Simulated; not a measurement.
Consider this model of liquid or glassy (it is in mid-quench) Si20P2O45. The frame is taken from the quench, at a set temperature of 1350 K (mean kinetic temperature of the ramp that ends there 1483 K), run with the CHGNet potential and a short-range wall. O atoms were pushed apart under 1.9 Å during the dynamics, to hinder bonds among them. The volume is set by the preparation, not predicted. It is a model cell: composition and starting density were chosen by hand, and all elements were melted together. The stretch lasted under a few ps.

```
O45P2Si20
1.0
   10.12262     0.00000     0.00000
    0.00000    10.12262     0.00000
    0.00000     0.00000    10.12262
Si P O
20 2 45
Cartesian
  1.31293   3.71860   4.66598
  0.89659   5.69141   2.72366
  4.07752   8.85435   9.49881
  4.61938   1.75196   5.00587
  3.66502   5.47619   1.49116
  3.08221   6.12518   8.44171
  4.69898   2.64856   2.27868
  8.41705   7.14619   2.79113
  2.15384   1.39811   2.70888
  6.23441   0.65903   8.82332
  6.49933   5.96261   0.88867
 10.01503   1.54416   5.91859
  7.02492   0.43465   5.78481
  8.29366   8.07298   4.95542
 10.10923   3.13884   0.96247
  3.24779   3.79820   7.02740
  0.98754   2.46062   8.62219
  2.21094   9.84145   4.98010
  0.80589   7.98385   6.67593
  7.13752   2.90675   0.52078
  6.64890   8.50484   0.47122
  1.24078   9.72262   9.29055
  3.61729   0.44478   5.51257
  9.45191   7.89125   6.05389
  8.53382   2.76572   1.23547
  7.83030   6.75922   4.25354
  1.80098   1.01655   9.05594
  2.45593   9.05850   9.98126
  3.91548   7.64333   8.55590
  0.98320   1.89227   1.68672
  7.03393   9.56097   9.50791
  0.01623   3.31799   9.56887
  5.03925   6.32180   1.47759
  6.43908   0.83193   7.20239
  7.03801   2.01560   9.36452
  0.94326   0.45603   5.69582
  1.80063   8.34037   5.27730
  1.34759   6.72950   7.56533
  0.02948   3.07035   5.30857
  7.47079   8.61480   1.64384
  4.13498   3.93826   1.53465
  7.76937   6.08799   1.97826
  7.01265   8.81007   5.76369
  4.68232   0.21965   8.95134
 10.07804   9.67714  10.05560
  5.92349   0.87517   4.61439
  2.51196   6.17054   2.32526
  2.39618   3.20567   8.24846
  2.22762   4.13850   5.84355
 10.02327   6.86564   2.47169
  1.92952  10.10076   3.31188
  8.97811   8.82769   3.56378
  0.85307   5.08980   4.13003
 10.05359   1.93256   7.58410
  6.66253   4.48814   0.21360
  0.65004   4.22590   1.83264
  4.78544   2.94570   3.85573
  2.20788   2.55946   3.93673
  6.64882   7.15338   9.77407
  3.67055   1.33088   2.12119
  5.15729   8.71584   0.71712
  3.96286   5.19685   7.52547
  6.14521   2.32641   1.60244
  2.81125   5.65146   9.93562
  1.11436   9.21499   7.73515
  4.28032   2.53107   6.46966
  8.52284   1.09866   5.57785
```

All values below come from PBE, scalar-relativistic without spin-orbit coupling (plane waves to 420 eV, PAW). Sampling: the zone centre alone; Fermi-Dirac width 0.1 eV; no spin polarisation.

Q: What static pressure (without the ions' kinetic part) does the frame have on this sampling and cutoff?

A: 3.83 GPa

Q: Give the DFT forces beside those of the CHGNet potential, and the mean absolute difference of the components.

A: 
| atom | Fx | Fy | Fz | Fx CHGNet | Fy CHGNet | Fz CHGNet |
|---|---|---|---|---|---|---|
| Si1 | 0.62 | -2.86 | 0.42 | 0.77 | -2.74 | 0.41 |
| Si2 | 1.82 | -0.53 | -4.70 | 1.81 | -0.73 | -4.55 |
| Si3 | -0.84 | 3.71 | 1.99 | -0.55 | 3.60 | 2.12 |
| Si4 | -1.48 | 0.07 | 2.37 | -1.51 | 0.22 | 2.61 |
| Si5 | -1.65 | 0.12 | -3.71 | -1.29 | 0.10 | -3.84 |
| Si6 | -2.81 | 5.01 | 0.31 | -3.01 | 5.04 | 0.44 |
| Si7 | 0.31 | -2.15 | -0.31 | 0.34 | -2.23 | -0.61 |
| Si8 | 4.60 | 8.16 | 2.83 | 4.07 | 7.30 | 2.28 |
| Si9 | -1.47 | 2.44 | -1.43 | -1.29 | 2.42 | -1.41 |
| Si10 | 0.93 | 1.59 | -2.15 | 0.92 | 1.63 | -1.93 |
| Si11 | 2.19 | -1.50 | -0.85 | 2.09 | -1.16 | -0.65 |
| Si12 | -2.32 | 3.24 | 2.76 | -2.01 | 3.05 | 2.91 |
| Si13 | 0.63 | -2.69 | -1.26 | 0.33 | -2.34 | -1.14 |
| Si14 | 0.72 | 4.89 | 0.52 | 0.62 | 4.45 | 0.93 |
| Si15 | -0.23 | -4.12 | 5.20 | -0.29 | -4.28 | 4.99 |
| Si16 | 1.50 | -2.66 | -2.13 | 1.49 | -2.57 | -1.88 |
| Si17 | 2.02 | -2.25 | -1.02 | 2.20 | -2.03 | -0.72 |
| Si18 | 0.10 | 1.42 | -1.70 | 0.15 | 1.43 | -1.35 |
| Si19 | 2.18 | -0.24 | -0.29 | 2.08 | -0.06 | -0.25 |
| Si20 | -0.44 | 2.08 | 0.67 | -0.47 | 2.11 | 0.60 |
| P21 | -0.48 | 1.24 | -4.16 | -0.73 | 1.01 | -3.77 |
| P22 | -3.60 | -0.33 | -0.72 | -3.08 | -0.43 | -1.18 |
| O23 | -1.17 | -0.52 | -2.05 | -1.37 | -0.60 | -2.19 |
| O24 | 0.84 | -0.57 | 1.67 | 0.54 | -0.56 | 1.46 |
| O25 | 2.11 | 0.64 | 0.78 | 2.25 | 0.58 | 0.95 |
| O26 | -1.37 | -3.02 | 0.31 | -1.11 | -2.70 | 0.31 |
| O27 | -0.12 | 2.53 | 0.26 | -0.31 | 2.49 | 0.43 |
| O28 | 2.45 | -0.90 | 0.72 | 2.08 | -0.84 | 0.73 |
| O29 | 0.12 | -3.12 | -1.88 | 0.02 | -3.48 | -2.15 |
| O30 | -0.66 | 0.08 | -1.26 | -0.64 | -0.11 | -1.21 |
| O31 | 1.14 | -0.71 | 0.21 | 1.06 | -0.73 | 0.18 |
| O32 | 1.26 | 0.73 | -2.81 | 1.25 | 0.92 | -3.00 |
| O33 | -0.05 | -0.41 | 0.66 | -0.06 | -0.25 | 0.72 |
| O34 | -0.10 | 0.09 | 1.67 | -0.03 | 0.04 | 1.50 |
| O35 | -1.48 | -1.69 | -2.15 | -1.41 | -1.73 | -2.28 |
| O36 | 1.47 | -0.29 | -1.01 | 1.45 | -0.10 | -1.13 |
| O37 | -0.02 | -1.88 | 1.94 | 0.02 | -2.02 | 1.88 |
| O38 | 2.76 | -2.00 | 0.96 | 2.79 | -1.96 | 0.73 |
| O39 | -1.51 | -1.89 | -0.14 | -1.65 | -1.94 | -0.13 |
| O40 | 1.85 | -0.88 | 2.95 | 2.00 | -0.90 | 2.93 |
| O41 | -1.33 | 1.13 | -0.29 | -1.43 | 1.03 | -0.21 |
| O42 | -5.04 | -5.10 | -5.81 | -4.95 | -4.70 | -5.69 |
| O43 | 1.33 | 2.06 | -0.80 | 1.39 | 2.09 | -0.85 |
| O44 | -1.21 | -1.00 | 0.42 | -1.28 | -1.04 | 0.52 |
| O45 | 1.28 | -0.46 | -0.81 | 1.33 | -0.41 | -0.82 |
| O46 | 1.81 | 0.12 | 1.22 | 2.19 | -0.21 | 0.96 |
| O47 | -1.58 | -0.64 | 1.32 | -1.82 | -0.58 | 1.46 |
| O48 | -0.78 | 0.60 | 0.58 | -0.91 | 0.51 | 0.70 |
| O49 | 2.41 | 1.26 | 2.36 | 2.47 | 1.35 | 2.32 |
| O50 | -0.13 | 0.08 | -0.55 | -0.03 | 0.12 | -0.59 |
| O51 | 0.14 | -2.10 | 2.50 | 0.05 | -2.12 | 2.54 |
| O52 | -2.20 | -2.72 | 1.64 | -2.11 | -2.25 | 1.44 |
| O53 | -0.74 | 1.88 | 1.33 | -0.70 | 1.85 | 1.21 |
| O54 | -0.75 | -0.48 | -2.65 | -0.93 | -0.50 | -2.78 |
| O55 | 0.16 | 0.11 | 0.08 | 0.21 | 0.09 | -0.05 |
| O56 | 0.74 | 4.92 | 1.61 | 0.72 | 5.29 | 1.62 |
| O57 | -0.13 | -0.15 | 1.01 | -0.31 | -0.19 | 1.21 |
| O58 | -0.39 | -0.21 | -1.16 | -0.30 | -0.19 | -1.03 |
| O59 | 0.99 | -1.54 | 1.45 | 1.03 | -1.53 | 1.32 |
| O60 | 1.29 | 1.44 | -0.59 | 1.33 | 1.59 | -0.65 |
| O61 | -3.20 | 0.65 | -0.19 | -2.97 | 0.55 | -0.32 |
| O62 | 0.53 | -1.27 | -1.05 | 0.72 | -1.24 | -1.17 |
| O63 | -2.25 | -0.74 | 1.62 | -2.25 | -0.77 | 1.82 |
| O64 | 1.26 | -0.54 | 2.04 | 1.32 | -0.71 | 2.20 |
| O65 | -0.01 | 0.32 | 1.56 | -0.13 | 0.39 | 1.69 |
| O66 | -0.12 | 2.46 | -0.08 | -0.13 | 2.69 | -0.20 |
| O67 | -1.89 | -0.94 | -0.26 | -2.03 | -0.97 | -0.39 |
(forces in eV/Å)
Mean absolute difference 0.139 eV/Å against an r.m.s. DFT component of 1.97 eV/Å.
